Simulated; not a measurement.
## A computed series for Na: response to strain

Base system: Na in the bcc (W type) structure (space group Im-3m, No. 229; relaxed with 0.1 eV smearing).

```
Na
1.0
   -2.08673     2.08673     2.08673
    2.08673    -2.08673     2.08673
    2.08673     2.08673    -2.08673
Na
1
Cartesian
  0.00000   0.00000   0.00000
```

Strains are applied to the cell and any free atomic positions relax.

All numbers come from DFT with PBEsol, PAW potentials and a 420 eV plane-wave cutoff, no spin-orbit coupling.

Notes on the quantities. energy relative to the base: free energy F.

```json
[
 {"variant": "base", "energy relative to the base": "0 meV/atom", "pressure": "0.0 GPa", "volume per atom": "36.35 Å³"},
 {"variant": "isotropic strain −2.50 %", "energy relative to the base": "+5.3 meV/atom", "pressure": "0.7 GPa", "volume per atom": "33.69 Å³"},
 {"variant": "isotropic strain −2.00 %", "energy relative to the base": "+3.4 meV/atom", "pressure": "0.5 GPa", "volume per atom": "34.21 Å³"},
 {"variant": "isotropic strain −1.50 %", "energy relative to the base": "…", "pressure": "0.4 GPa", "volume per atom": "34.74 Å³"},
 {"variant": "isotropic strain −1.00 %", "energy relative to the base": "+0.8 meV/atom", "pressure": "0.2 GPa", "volume per atom": "35.27 Å³"},
 {"variant": "isotropic strain −0.50 %", "energy relative to the base": "+0.2 meV/atom", "pressure": "0.1 GPa", "volume per atom": "35.80 Å³"},
 {"variant": "isotropic strain +0.50 %", "energy relative to the base": "+0.2 meV/atom", "pressure": "-0.1 GPa", "volume per atom": "36.89 Å³"},
 {"variant": "isotropic strain +1.50 %", "energy relative to the base": "+1.7 meV/atom", "pressure": "-0.3 GPa", "volume per atom": "38.01 Å³"},
 {"variant": "isotropic strain +2.00 %", "energy relative to the base": "+3.0 meV/atom", "pressure": "-0.4 GPa", "volume per atom": "38.57 Å³"},
 {"variant": "isotropic strain +3.00 %", "energy relative to the base": "…", "pressure": "-0.6 GPa", "volume per atom": "39.72 Å³"}
]
```

Fill in the withheld entries from the trend.


- isotropic strain −1.50 %, energy relative to the base: +1.9 meV/atom
- isotropic strain +3.00 %, energy relative to the base: +6.7 meV/atom

Stability against distortions was not tested.
